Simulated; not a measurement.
**Effect of x(S) = 0.625, 12 atoms, Pm on MoSe2**

The reference is MoSe2 in the 2H-MoS2 type structure (space group P6_3/mmc, No. 194; a = 3.305 Å, c = 13.096 Å; layered, stacked along the Cartesian z axis).

The other end (x = 1) is MoS$_{2}$ (space group P6_3/mmc, No. 194; layered, stacked along the Cartesian z axis): 18.07 Å³/atom, gap 1.01 eV.

Perturbation: a fraction x = 0.625 of the Se sites is given to S, ordered in a cell of 12 atoms (starting symmetry Pm) and fully relaxed.

Calculations: r2SCAN+rVV10 (PAW; 500 eV plane waves; no spin-orbit coupling). Γ-centred 6×10×3 mesh, Fermi–Dirac width 0.05 eV, for the changed cell.

The density decreases by 1.12 g/cm³, from 6.80 g/cm³ to 5.68 g/cm³ and the band gap decreases by 0.237 eV, from 0.98 eV to 0.75 eV. The gap character (in this cell's own zone, which can be folded) is indirect, Γ → Γ–Z (62 % along) and the valence-band top at Γ (three highest levels, from the VBM) becomes 0.00, -0.93, -0.99 eV (base: 0.00, -0.98, -1.03 eV). The mixing energy is +8 meV/atom and the bowing parameter b of this ordering, from Eg = [1−x] Eg[0] + x Eg[1] − b x [1−x], is 1.1 eV. The mean first-shell distances is Se–Mo 2.516 Å (end compound 2.528 Å), S–Mo 2.411 Å (end compound 2.403 Å).

Final structure:

```xyz
12
Lattice="5.5766 0.0000 0.0000 0.0000 3.2208 0.0000 -0.0030 0.0000 12.7066" Properties=species:S:1:pos:R:3 pbc="T T T"
Mo     3.7319     0.0000     3.1360
Mo     0.9117     1.6104     3.1350
Mo     4.6453     1.6104     9.5407
Mo     1.8580     0.0000     9.5434
S      3.7155     0.0000     8.0011
S      0.9293     1.6104     8.0015
S      4.6448     1.6104     1.6098
Se     1.8584     0.0000     1.4483
Se     4.6432     1.6104     4.8439
Se     1.8590     0.0000     4.8129
S      3.7193     0.0000    11.0846
S      0.9255     1.6104    11.0826
```

These are small ordered cells, not random alloys; other orderings at the same x differ. Stability against distortions was not tested. Labels are those of the standard path for the cell's own space group.
